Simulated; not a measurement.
# Effect of pressure 0.9 GPa on Mg2Sn

Take Mg2Sn (space group Fm-3m, No. 225; a = 6.816 Å) as the base.

Modification: cell and atoms relaxed at a pressure of 0.9 GPa.

Calculations: plane-wave PAW DFT at the PBE level (unnamed code 420 eV), scalar-relativistic without spin-orbit coupling. k-mesh 12×12×12 (Γ-centred); smearing 0.05 eV (Fermi–Dirac).

```json
[
 {"quantity": "volume per atom", "base": "26.39 Å³", "changed": "25.84 Å³", "shift": "-0.55 Å³"},
 {"quantity": "density", "base": "3.51 g/cm³", "changed": "3.58 g/cm³", "shift": "+0.07 g/cm³"},
 {"quantity": "lattice parameter a", "base": "6.816 Å", "changed": "6.769 Å", "shift": "-0.0476 Å"},
 {"quantity": "shortest interatomic distance", "base": "2.951 Å", "changed": "2.931 Å", "shift": "-0.0206 Å"},
 {"quantity": "enthalpy H = E + PV relative to the base's energy", "base": "–", "changed": "+0.15 eV/atom", "shift": "–"},
 {"quantity": "band gap", "base": "zero", "changed": "zero", "shift": "–"}
]
```

Final structure:

```
CELL_PARAMETERS angstrom
      0.00000     3.38429     3.38429
      3.38429     0.00000     3.38429
      3.38429     3.38429     0.00000
ATOMIC_POSITIONS crystal
  Mg 0.25000 0.25000 0.25000
  Mg 0.75000 0.75000 0.75000
  Sn 0.00000 0.00000 0.00000
```

Cost of the whole job for the changed cell (relaxation, final SCF and bands): around 16 core-seconds (rough).

Load acts through the strain it causes; cell and atoms are relaxed under it. Whether these cells are dynamically stable was not tested.
